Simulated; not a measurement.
# Hypothetical diamond Nb, pressure series

The reference is Nb in the diamond structure (space group Fd-3m, No. 227; a = 5.806 Å; a hypothetical phase, not in the database extracts checked).

Cell and atoms are relaxed at each pressure.

Computed with PBEsol, PAW, 420 eV (no spin-orbit coupling).

Notes on the quantities. enthalpy: H = E + PV relative to the base's energy.

| variant | enthalpy | shortest interatomic distance |
|---|---|---|
| base | – | 2.514 Å |
| pressure −2 GPa | -0.31 eV/atom | 2.537 Å |
| pressure −1 GPa | -0.15 eV/atom | 2.525 Å |
| pressure 0.3 GPa | +0.05 eV/atom | 2.511 Å |
| pressure 0.7 GPa | +0.11 eV/atom | 2.507 Å |
| pressure 1.5 GPa | +0.23 eV/atom | 2.499 Å |
| pressure 3 GPa | +0.45 eV/atom | 2.484 Å |
| pressure 5 GPa | +0.74 eV/atom | 2.467 Å |
| pressure 7.5 GPa | +1.10 eV/atom | 2.446 Å |
| pressure 10 GPa | +1.44 eV/atom | 2.427 Å |

Load acts through the strain it causes; cell and atoms are relaxed under it. Whether these cells are dynamically stable was not tested. Competing high-pressure phases were not computed. The final runs are not spin-polarised.
